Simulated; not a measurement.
We consider Al3V (I4/mmm, No. 139; cell taken from a computed entry), described by PBE (plane waves, PAW).

Run with plane-wave cutoff 500 eV, no spin polarisation, scalar-relativistic PAW data made under PBE.

Computed at the level's own relaxed cell.

**Question.** Give the computed equilibrium volume per atom, lattice constant a and c axis length.

**Answer.** 
- equilibrium volume per atom = 14.75 Å³/atom
- lattice constant a = 3.768 Å
- c axis length = 8.312 Å

Note: the relaxation could not lower the start's symmetry, so the cell can be a saddle point above a distorted one.

The computed numbers hold no vibrational or temperature effects.

It cost very roughly 4 core-minutes of CPU time.
